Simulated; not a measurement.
# KI, response to strain

Take KI in the rock salt structure (space group Fm-3m, No. 225) as the base.

```xyz
2
Lattice="0.0000 3.5028 3.5028 3.5028 0.0000 3.5028 3.5028 3.5028 0.0000" Properties=species:S:1:pos:R:3 pbc="T T T"
K      0.0000     0.0000     0.0000
I      3.5028     3.5028     3.5028
```

Cartesian axes are those of the cell as printed.

Strains are applied to the cell and any free atomic positions relax; under biaxial strain the out-of-plane vector relaxes too.

The values are results of Kohn–Sham DFT with the PBEsol functional, run with PAW and 420 eV plane waves, without spin-orbit coupling, not measurements.

Candidates:
(a) biaxial strain +1.50 %, plane normal [001], relaxed out of plane
(b) biaxial strain +3.00 %, plane normal [001], relaxed out of plane
(c) biaxial strain +1.00 %, plane normal [001], relaxed out of plane
(d) biaxial strain +2.50 %, plane normal [001], relaxed out of plane

Question: Order them by out-of-plane strain, lowest first.

Answer: (b) biaxial strain +3.00 %, plane normal [001], relaxed out of plane (-0.69 %), (d) biaxial strain +2.50 %, plane normal [001], relaxed out of plane (-0.57 %), (a) biaxial strain +1.50 %, plane normal [001], relaxed out of plane (-0.33 %), (c) biaxial strain +1.00 %, plane normal [001], relaxed out of plane (-0.21 %)

No phonon test of stability was made.
